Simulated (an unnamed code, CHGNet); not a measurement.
# Trigonal (anti-CdI2-type) Ta2C: properties by level of theory

| level (code) | lattice constant a (Å) | c axis length (Å) |
|---|---|---|
| CHGNet-r²SCAN (CHGNet) | 3.126 | 4.943 |
| LDA (unnamed code) | 3.076 | 4.889 |
| PBE-D3(BJ) (unnamed code) | 3.097 | 4.923 |
| r²SCAN (unnamed code) | 3.110 | 4.942 |
| r²SCAN+rVV10 (unnamed code) | 3.103 | 4.932 |

Caveats: the unnamed code's density-functional and Hartree–Fock values are scalar-relativistic unless marked +SOC, with PAW data made under PBE.

Computed values are for the static lattice.

The unnamed code is a program for electronic structure.
